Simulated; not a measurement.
Reference: WO₃ (Pm-3m), PBEsol, rigid bands (plane waves, PAW, scalar-relativistic); axes and stresses refer to this cell.

```yaml
crystal:
  lattice:
    - [3.79934, 0.00000, 0.00000]
    - [0.00000, 3.79934, 0.00000]
    - [0.00000, 0.00000, 3.79934]
  atoms:
    - { symbol: W, position: [0.00000, 0.00000, 0.00000] }
    - { symbol: O, position: [0.00000, 0.00000, 0.50000] }
    - { symbol: O, position: [0.50000, 0.00000, 0.00000] }
    - { symbol: O, position: [0.00000, 0.50000, 0.00000] }
```

- hole conductivity mass = 1.96 mₑ
- electron conductivity mass = 0.25 mₑ
- Seebeck coefficient, p-type 1e19 cm⁻³ = 570 μV/K

Question: Change: spin-orbit coupling switched on. What happens to hole conductivity mass, electron conductivity mass, Seebeck coefficient, p-type 1e19 cm⁻³?

Answer: hole conductivity mass moves little, to 1.98 mₑ; electron conductivity mass rises to 0.26 mₑ; Seebeck coefficient, p-type 1e19 cm⁻³ moves little, to 570 μV/K.

Masses are for dilute carriers at 300 K, harmonic means over directions unless an axis is named. Seebeck coefficients are for the stated density at 300 K, with one relaxation time for all states and whether or not that doping can be reached. Spin-orbit coupling is left out unless a row names it.

WO3 (Pm-3m) is not the form stable at room temperature and pressure; it is a metastable, high-pressure, high- or low-temperature or hypothetical form.
